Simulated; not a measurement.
# Unnamed-code run on In2O3 (Ia-3, 40 atoms in the cell): self-consistent single point

Level of theory: PBE, PAW files (plane waves; the unnamed code).

Input as run:

Unnamed-code input:
```yaml
crystal:
  lattice:
    - [-5.134378, 5.134378, 5.134378]
    - [5.134378, -5.134378, 5.134378]
    - [5.134378, 5.134378, -5.134378]
  atoms:
    - { symbol: In, position: [0.500000, 0.500000, 0.500000] }
    - { symbol: In, position: [0.500000, 0.000000, 0.000000] }
    - { symbol: In, position: [0.000000, 0.000000, 0.500000] }
    - { symbol: In, position: [0.000000, 0.500000, 0.000000] }
    - { symbol: In, position: [0.250000, 0.716500, 0.466500] }
    - { symbol: In, position: [0.750000, 0.783500, 0.033500] }
    - { symbol: In, position: [0.466500, 0.250000, 0.716500] }
    - { symbol: In, position: [0.033500, 0.750000, 0.783500] }
    - { symbol: In, position: [0.716500, 0.466500, 0.250000] }
    - { symbol: In, position: [0.783500, 0.033500, 0.750000] }
    - { symbol: In, position: [0.750000, 0.283500, 0.533500] }
    - { symbol: In, position: [0.250000, 0.216500, 0.966500] }
    - { symbol: In, position: [0.533500, 0.750000, 0.283500] }
    - { symbol: In, position: [0.966500, 0.250000, 0.216500] }
    - { symbol: In, position: [0.283500, 0.533500, 0.750000] }
    - { symbol: In, position: [0.216500, 0.966500, 0.250000] }
    - { symbol: O, position: [0.536100, 0.773700, 0.543400] }
    - { symbol: O, position: [0.730300, 0.992700, 0.956600] }
    - { symbol: O, position: [0.769700, 0.726300, 0.262400] }
    - { symbol: O, position: [0.963900, 0.507300, 0.237600] }
    - { symbol: O, position: [0.543400, 0.536100, 0.773700] }
    - { symbol: O, position: [0.956600, 0.730300, 0.992700] }
    - { symbol: O, position: [0.262400, 0.769700, 0.726300] }
    - { symbol: O, position: [0.237600, 0.963900, 0.507300] }
    - { symbol: O, position: [0.773700, 0.543400, 0.536100] }
    - { symbol: O, position: [0.992700, 0.956600, 0.730300] }
    - { symbol: O, position: [0.726300, 0.262400, 0.769700] }
    - { symbol: O, position: [0.507300, 0.237600, 0.963900] }
    - { symbol: O, position: [0.463900, 0.226300, 0.456600] }
    - { symbol: O, position: [0.269700, 0.007300, 0.043400] }
    - { symbol: O, position: [0.230300, 0.273700, 0.737600] }
    - { symbol: O, position: [0.036100, 0.492700, 0.762400] }
    - { symbol: O, position: [0.456600, 0.463900, 0.226300] }
    - { symbol: O, position: [0.043400, 0.269700, 0.007300] }
    - { symbol: O, position: [0.737600, 0.230300, 0.273700] }
    - { symbol: O, position: [0.762400, 0.036100, 0.492700] }
    - { symbol: O, position: [0.226300, 0.456600, 0.463900] }
    - { symbol: O, position: [0.007300, 0.043400, 0.269700] }
    - { symbol: O, position: [0.273700, 0.737600, 0.230300] }
    - { symbol: O, position: [0.492700, 0.762400, 0.036100] }
kpoints:
  mp_grid: { grid: [3, 3, 3] }
hamiltonian:
  xc: pbe
  pseudopotentials: { paw: { folder: ./paw }, kind: paw }
scf:
  occupations: { method: methfessel_paxton, width: 0.1 }
output:
  forces: true
  eigenvalues: true
  stress: true
```

The program printed (abridged):

```
WARN basis.ecutwfc = 420 eV, the default
WARN dft: RAYON_NUM_THREADS=1 ignored (pool sized by the plan → 1); use --threads N
Pseudopotentials: kind: paw
Pseudopotential: In, paw, valence charge 13
Pseudopotential: O, paw, valence charge 6
Crystal: 40 atoms, lattice volume = 541.407 Å³
Basis set: ecut = 420 eV, 10641 PW (Γ), exchange–correlation on 120×120×120 points (8 copies of the dense FFT grid, shifted against one another)
Bands: 216, of which v1, the nominal top of the filled ones, is band 176 counted from 1 (175 counted from 0)
Symmetry: 24 space group operations
Space group: Ia-3 (ITA 206), of the structure as read, at distance tolerance 8.2e-5 Å
k-points: 4 of 27
Initial density: superposition of atomic densities (chi_scale 0.1, normalization cell, long waves kept (reshape's long-wave potential 0.00 eV rms))
Initial wavefunctions: pseudopotential atomic-orbital guess
Eigensolver: davidson
Functional: x = pbe(κ = 0.804, μ = 0.2195149727645171), c = pbe(β = 0.06672455060314922)
SCF iter   1: F=—  HF=-103192.663938 eV  |F-HF|=—  |Δ(HF+E_count)|=         —  Δρ=6.32e-2  dr2=1.66e1  ethr=3.10e-3  ⟨swp⟩=5.2  Hψ=3038  notcnv=0  defer=41
all-band conjugate gradients solve this SCF's bands
preconditioner: auto → Resta (q_TF=auto, 2.539 Å⁻¹)
SCF iter   2: F=—  HF=-103189.284538 eV  |F-HF|=—  |Δ(HF+E_count)|=    3.38e0  S|Δr|=    0.00e0  Δρ=3.20e-2  dr2=4.95e0  ethr=3.10e-3  ⟨swp⟩=2.0  Hψ=1465  notcnv=0  defer=138
SCF iter   3: F=—  HF=-103188.100969 eV  |F-HF|=—  |Δ(HF+E_count)|=    1.18e0  S|Δr|=    0.00e0  Δρ=4.77e-3  dr2=1.65e-1  ethr=1.41e-3  ⟨swp⟩=2.5  Hψ=1384  notcnv=0  defer=138
SCF iter   4: F=—  HF=-103188.147694 eV  |F-HF|=—  |Δ(HF+E_count)|=   4.67e-2  S|Δr|=    0.00e0  Δρ=1.45e-3  dr2=1.71e-2  ethr=4.68e-5  ⟨swp⟩=2.2  Hψ=1431  notcnv=0  defer=138
SCF iter   5: F=—  HF=-103188.166080 eV  |F-HF|=—  |Δ(HF+E_count)|=   1.84e-2  S|Δr|=    0.00e0  Δρ=3.32e-4  dr2=6.72e-4  ethr=4.85e-6  ⟨swp⟩=2.0  Hψ=1430  notcnv=0  defer=138
SCF iter   6: F=—  HF=-103188.167285 eV  |F-HF|=—  |Δ(HF+E_count)|=   1.21e-3  S|Δr|=    0.00e0  Δρ=1.03e-4  dr2=5.38e-5  ethr=1.91e-7  ⟨swp⟩=2.0  Hψ=1430  notcnv=0  defer=138
SCF iter   7: F=—  HF=-103188.166505 eV  |F-HF|=—  |Δ(HF+E_count)|=   7.80e-4  S|Δr|=    0.00e0  Δρ=1.74e-5  dr2=1.91e-6  ethr=1.53e-8  ⟨swp⟩=2.0  Hψ=1568  notcnv=0  defer=138
SCF iter   8: F=—  HF=-103188.166507 eV  |F-HF|=—  |Δ(HF+E_count)|=   2.64e-6  S|Δr|=    0.00e0  Δρ=6.66e-6  dr2=2.99e-7  ethr=5.43e-10  ⟨swp⟩=2.0  Hψ=1426  notcnv=0  defer=138
SCF iter   9: F=-103188.166508 eV  HF=-103188.166508 eV  |F-HF|=2.13e-8  |Δ(HF+E_count)|=   2.76e-7  S|Δr|=    0.00e0  Δρ=2.13e-6  dr2=3.44e-8  ethr=2.84e-11  ⟨swp⟩=11.5  Hψ=4267  notcnv=0
SCF 1 converged in 9 iterations: F = -103188.166508 eV  dr2 = 3.44e-8
SCF converged after 9 iterations
Stability not checked (fill_not_monotonic)
Free energy (F): -103188.166508 eV
Harris-Foulkes:  -103188.166508 eV  (|F-HF|=2.13e-8)
Internal energy: -103188.166508 eV  (E = F + TS)
E sigma→0 (E₀):  -103188.166508 eV
Fermi energy:    8.691436 eV
Step filling:    the computed levels leave a gap of 0.9681 eV = 9.7 smearing widths
--- Per-component energies (eV) ---
  E_band       = -145.212890
  E_kinetic    = 7559.431235
  E_local      = -23863.795902  (includes V_loc(G=0)·N_el)
  E_nonlocal   = 6530.186463
  E_hartree    = 9393.522584
  E_xc         = -3971.631837
  E_vxc        = -3585.985546  (∫ρ·V_xc dr)
  E_paw        = -71326.863682  (= ΣΔE_a)
  E_vpaw       = -5572.109903  (= ΣTr[D̂ρ^β])
  E_aug_tail   = 0.019657  (compensation charges beyond the density's cutoff)
  E_ewald      = -27509.035025
  E_smearing   = 0.000000  (= −TS)
  E_closure    = 0.000000  (closes the sum)
  Σ components = -103188.166508   (vs F -103188.166508, Δ=0.00e0)
--- Forces (eV/Å), atoms counted from 1 ---
  atom   1  In     0.00000000    -0.00000000     0.00000000
  atom   2  In     0.00000000    -0.00000000     0.00000000
  atom   3  In     0.00000000    -0.00000000    -0.00000000
  atom   4  In     0.00000000    -0.00000000     0.00000000
  atom   5  In     0.00637034    -0.00000000     0.00000000
  atom   6  In    -0.00637034    -0.00000000     0.00000000
   [... 29 lines left out ...]
  atom  36  O     -0.19263704     0.10997695     0.18555962
  atom  37  O     -0.18555962     0.19263704     0.10997695
  atom  38  O      0.18555962     0.19263704    -0.10997695
  atom  39  O     -0.18555962    -0.19263704    -0.10997695
  atom  40  O      0.18555962    -0.19263704     0.10997695
  max |Σ_I F_I| component: 1.39e-16 eV/Å
--- Stress (GPa, compression-positive) ---
        0.980438      -0.000000      -0.000000
       -0.000000       0.980438      -0.000000
        0.000000       0.000000       0.980438
  P = ⅓ Tr σ = 0.9804 GPa (9.804 kbar)
  The stress holds the Pulay correction. Without it, at fixed plane waves, as pw.x and ABINIT print it: P = 0.6556 GPa
--- Band table (eV) ---
  k-point 0: bands = ["-9.3287", "-8.7744", "-8.7744", "-8.6904", "-8.6904", "-8.6904", "-8.6394", "-8.6394", "-8.6394", "-8.6188", "-8.6188", "-8.6188", "-8.3909", "-8.3909", "-8.3909", "-8.3809", "-8.3809", "-8.3431", "-8.3431", "-8.3431", [...]
  k-point 1: bands = ["-9.2153", "-8.9459", "-8.8247", "-8.7966", "-8.7516", "-8.7223", "-8.6312", "-8.6024", "-8.5964", "-8.5689", "-8.5537", "-8.5060", "-8.4344", "-8.4118", "-8.4063", "-8.3787", "-8.3579", "-8.3523", "-8.3197", "-8.3152", [...]
  k-point 2: bands = ["-9.0292", "-9.0238", "-9.0238", "-8.8577", "-8.6876", "-8.6876", "-8.6087", "-8.6087", "-8.6070", "-8.5512", "-8.4935", "-8.4935", "-8.4426", "-8.4426", "-8.4349", "-8.3849", "-8.3849", "-8.3491", "-8.3220", "-8.3220", [...]
  k-point 3: bands = ["-9.1077", "-8.8928", "-8.8842", "-8.8342", "-8.8178", "-8.7361", "-8.6849", "-8.6838", "-8.6573", "-8.5767", "-8.4692", "-8.4675", "-8.4321", "-8.4292", "-8.3992", "-8.3960", "-8.3639", "-8.3117", "-8.2911", "-8.2816", [...]
```

The run converged in 9 iterations.

The starting cell was generated: these elements placed on a structure prototype, without a prior relaxation; it need not be a known phase or ordering of this composition. Its lattice was rescaled by a random factor within 2.5 % of one. The unnamed code's pressure includes its estimate of the finite-basis (Pulay) stress.
